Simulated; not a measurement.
```
CELL_PARAMETERS angstrom
      3.84795     0.00000     0.00000
     -1.92398     3.33242     0.00000
      0.00000     0.00000    22.01963
ATOMIC_POSITIONS crystal
  Zn 0.00000 0.00000 0.00010
  S  0.00000 0.00000 0.10733
  Zn 0.66667 0.33333 0.14306
  S  0.66667 0.33333 0.25008
  Zn 0.33333 0.66667 0.28578
  S  0.33333 0.66667 0.39283
  Zn 0.00000 0.00000 0.42854
  S  0.00000 0.00000 0.53559
  Zn 0.66667 0.33333 0.57128
  S  0.66667 0.33333 0.67833
  Zn 0.33333 0.66667 0.71424
  S  0.33333 0.66667 0.82146
  Zn 0.66667 0.33333 0.85718
  S  0.66667 0.33333 0.96419
```

Computed with PBE (plane waves to 420 eV, PAW). No spin–orbit coupling; PBE gaps are too small against experiment. Its k-point mesh 9×9×2, Fermi–Dirac width 0.01 eV.

### Question
Which polytype is this, and how does it compare with the cubic form?

### Answer
ZnS 7H (hcccchc), stacking ACBACBC, hexagonality 29 %, space group P3m1 (a stacking that need not occur in nature); +0.8 meV/atom against 3C, layer spacing over a = 0.8175 (ideal 0.8165).
